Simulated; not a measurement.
# BaTiO3 (Pm-3m): band-edge transport data

Data:

```xyz
5
Lattice="3.9699 0.0000 0.0000 0.0000 3.9699 0.0000 0.0000 0.0000 3.9699" Properties=species:S:1:pos:R:3 pbc="T T T"
Ba     1.9849     1.9849     1.9849
Ti     0.0000     0.0000     0.0000
O      1.9849     0.0000     0.0000
O      0.0000     1.9849     0.0000
O      0.0000     0.0000     1.9849
```

These are PBEsol, rigid bands (plane waves, PAW, scalar-relativistic) values and carry that method's errors. Cell: cell and atoms relaxed with PBEsol.

* **band gap**: 1.82 eV
* **electron conductivity mass (300 K, dilute)**: 0.66 mₑ
* **hole conductivity mass (300 K, dilute)**: 1.91 mₑ
* **effective density of states N_c (300 K)**: 8.9e19 cm⁻³
* **effective density of states N_v (300 K)**: 4.3e20 cm⁻³
* **density-of-states mass, electrons**: 2.3 mₑ
* **density-of-states mass, holes**: 6.6 mₑ
* **Seebeck coefficient, n-type 1e19 cm⁻³, 300 K**: -408 μV/K
* **best n-type power factor at 300 K for τ = 10 fs (best axis; densities from 1e16 to 1e21 cm⁻³ tried, whether or not they can be reached)**: 25 μW/(cm·K²) at 3e20 cm⁻³
* **Seebeck coefficient, p-type 1e19 cm⁻³, 300 K**: 547 μV/K

Rigid bands; masses and Seebeck coefficients take one relaxation time τ for all states and one kind of carrier; polarons and phonon drag are left out. Spin-orbit coupling is left out; where it splits the top of the valence band, N_v and the p-type Seebeck coefficient come out somewhat high without it.

BaTiO3 (Pm-3m) is not the form stable at room temperature and pressure; it is a metastable, high-pressure, high- or low-temperature or hypothetical form.
